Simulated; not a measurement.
A structure of Pt-slab on NbN(111), Nb-ended-slab (a run towards one local minimum of the spacing) (the planes next to the gap being Nb below and Pt above; layers strained to one cell) off equilibrium:

```xyz
37
Lattice="5.2569 0.0000 0.0000 -2.6285 4.5526 0.0000 0.0000 0.0000 34.9910" Properties=species:S:1:pos:R:3 pbc="T T T"
Nb     0.8761     1.5175     9.0000
Nb     0.8762     4.5526     9.0000
Nb    -1.7523     3.0351     9.0000
N     -0.8761     4.5526    10.2731
N      1.7523     3.0351    10.2731
N     -0.8761     1.5175    10.2731
Nb     0.0000     0.0000    11.5461
Nb     0.0000     3.0351    11.5461
Nb     2.6285     1.5175    11.5461
N      0.8761     1.5175    12.8192
N      0.8762     4.5526    12.8192
N     -1.7523     3.0351    12.8192
Nb    -0.8761     4.5526    14.0923
Nb     1.7523     3.0351    14.0923
Nb    -0.8761     1.5175    14.0923
N      0.0000     0.0000    15.3653
N      0.0000     3.0351    15.3653
N      2.6285     1.5175    15.3653
Nb     0.8761     1.5175    16.6384
Nb     0.8762     4.5526    16.6384
Nb    -1.7523     3.0351    16.6384
Pt     0.0000     0.0000    19.1839
Pt    -1.3142     2.2763    19.1839
Pt     2.6285     0.0000    19.1839
Pt     1.3142     2.2763    19.1839
Pt     2.6285     3.0351    21.4529
Pt     3.9427     0.7588    21.4529
Pt     0.0000     3.0351    21.4529
Pt     1.3142     0.7588    21.4529
Pt     1.3142     3.7939    23.7219
Pt     2.6285     1.5175    23.7219
Pt    -1.3142     3.7939    23.7219
Pt     0.0000     1.5175    23.7219
Pt     0.0000     0.0000    25.9909
Pt    -1.3142     2.2763    25.9909
Pt     2.6285     0.0000    25.9909
Pt     1.3142     2.2763    25.9909
```

Computed with PBE+D3(BJ) (plane waves to 420 eV, PAW). Scalar-relativistic, without spin–orbit coupling; the runs are not spin-polarised. Its k-point mesh 7×7×1, Fermi–Dirac width 0.05 eV. A dipole correction is on.

Problem. What forces act on the atoms (eV/Å, in the order given)?

Solution. 
```tsv
atom	Fx	Fy	Fz
Nb1	0.000	0.003	0.289
Nb2	-0.002	-0.002	0.289
Nb3	0.003	-0.001	0.289
N4	0.025	-0.011	-0.986
N5	-0.022	-0.017	-0.986
N6	-0.004	0.027	-0.986
Nb7	0.000	0.000	0.352
Nb8	0.000	0.000	0.427
Nb9	0.000	0.000	0.473
N10	-0.036	-0.028	-0.054
N11	0.042	-0.017	-0.054
N12	-0.006	0.045	-0.054
Nb13	-0.023	0.009	-0.434
Nb14	0.019	0.015	-0.434
Nb15	0.004	-0.024	-0.434
N16	0.000	0.000	0.495
N17	0.000	0.000	0.915
N18	0.000	0.000	0.942
Nb19	-0.192	-0.237	1.231
Nb20	0.301	-0.047	1.231
Nb21	-0.110	0.285	1.231
Pt22	0.000	0.000	-2.969
Pt23	0.175	-0.373	-2.117
Pt24	-0.410	0.035	-2.117
Pt25	0.235	0.338	-2.117
Pt26	0.085	0.001	0.202
Pt27	-0.041	-0.074	0.202
Pt28	0.000	0.000	0.214
Pt29	-0.043	0.073	0.202
Pt30	0.006	-0.050	-0.152
Pt31	0.000	0.000	-0.169
Pt32	0.040	0.030	-0.152
Pt33	-0.046	0.020	-0.152
Pt34	0.000	0.000	1.331
Pt35	-0.002	0.028	1.352
Pt36	0.026	-0.012	1.352
Pt37	-0.023	-0.016	1.352
```
